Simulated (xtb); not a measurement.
xtb 6.7.1, GFN2-xTB: Cc1ccsc1-c1ccc2ccccc2c1, 28 atoms. The geometry is a generated start, not checked to be a minimum at this level.

| Item | Value |
|---|---|
| method | GFN2-xTB |
| --acc | 1 (default) |
| --etemp (K) | 300 (default) |
| detailed input (--input) | none: ANC optimiser, Lindh (1995) Hessian, microcycle=20, maxdispl=1.0, hlow=0.01 (default) |
| basis functions | 82 |
| valence electrons | 78 |

```xyz
28

C     -2.3256     0.1619     2.1610
C     -2.8393    -0.1201     0.7864
C     -4.2329    -0.1429     0.4451
C     -4.4507    -0.4340    -0.8817
S     -2.9909    -0.6802    -1.7283
C     -2.0502    -0.3980    -0.3219
C     -0.5898    -0.4571    -0.4245
C      0.0604    -1.6674    -0.6855
C      1.4545    -1.7190    -0.7653
C      2.2259    -0.5611    -0.5837
C      3.6276    -0.5962    -0.6602
C      4.3811     0.5645    -0.4779
C      3.7437     1.7739    -0.2174
C      2.3511     1.8256    -0.1381
C      1.5781     0.6670    -0.3184
C      0.1755     0.7028    -0.2412
H     -1.8697     1.1563     2.2003
H     -3.1344     0.1308     2.8984
H     -1.5767    -0.5799     2.4570
H     -5.0380     0.0445     1.1456
H     -5.3987    -0.5139    -1.3954
H     -0.5143    -2.5805    -0.8241
H      1.9336    -2.6736    -0.9702
H      4.1438    -1.5316    -0.8641
H      5.4654     0.5231    -0.5407
H      4.3293     2.6786    -0.0766
H      1.8714     2.7805     0.0648
H     -0.3300     1.6461    -0.0434
```

The structure is relaxed from this start with --opt LEVEL for the levels crude, sloppy, loose, lax, normal, tight, vtight, extreme, once each. Up to the end of the extreme run atoms move by at most 0.93 Å along an axis.

Question: Which level is enough to come within 1 meV of the tightest end point?

Answer: lax: 19 cycles against 36, ending 0.73 meV above.

| level | cycles | energy above the extreme run (meV) | gradient norm (eV/Å) |
|---|---|---|---|
| crude | 4 | 79 | 0.22 |
| sloppy | 6 | 73 | 0.28 |
| loose | 17 | 1.8 | 0.13 |
| lax | 19 | 0.73 | 0.11 |
| normal | 21 | 0.42 | 0.049 |
| tight | 27 | 0.063 | 0.012 |
| vtight | 34 | under 0.01 | 0.0021 |
| extreme | 36 | — | 0.0019 |
